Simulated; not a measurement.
Band-edge transport in semiconductors and insulators: BP (F-43m) under several functionals (unnamed code without spin-orbit coupling). The PBE cell:

```cif
data_BP
_chemical_formula_sum 'B1 P1'
_space_group_name_H-M_alt 'P 1'
_space_group_IT_number 1
_cell_length_a 3.21608
_cell_length_b 3.21608
_cell_length_c 3.21608
_cell_angle_alpha 60.000
_cell_angle_beta 60.000
_cell_angle_gamma 60.000
loop_
_space_group_symop_operation_xyz
  'x, y, z'
loop_
_atom_site_label
_atom_site_type_symbol
_atom_site_fract_x
_atom_site_fract_y
_atom_site_fract_z
_atom_site_occupancy
B1 B 0.00000 0.00000 0.00000 1
P1 P 0.25000 0.25000 0.25000 1
```

```tsv
Functional	cell relaxed with	volume (Å³/atom)	band gap	electron conductivity mass	hole conductivity mass	Seebeck coefficient, n-type 1e19 cm⁻³
PBE	PBE	11.76	1.25 eV	0.33 mₑ	0.39 mₑ	-337 μV/K
PBEsol	PBEsol	11.54	1.11 eV	0.33 mₑ	0.39 mₑ	-336 μV/K
r2SCAN	PBEsol	11.54	1.39 eV	0.32 mₑ	0.36 mₑ	-336 μV/K
HSE06	PBEsol	11.54	___	___	___	___
```

**Question.** Given the cheaper levels, estimate the HSE06 row.

**Answer.** 
- HSE06, band gap: 1.95 eV
- HSE06, electron conductivity mass: 0.32 mₑ
- HSE06, hole conductivity mass: 0.37 mₑ
- HSE06, Seebeck coefficient, n-type 1e19 cm⁻³: -331 μV/K

For the band gap, PBE gives 1.25 eV and HSE06 1.95 eV: PBE lies 36 % below.

Masses are for dilute carriers at 300 K, harmonic means over directions unless an axis is named. Seebeck coefficients are for the stated density at 300 K, with one relaxation time for all states and whether or not that doping can be reached. Spin-orbit coupling is left out.
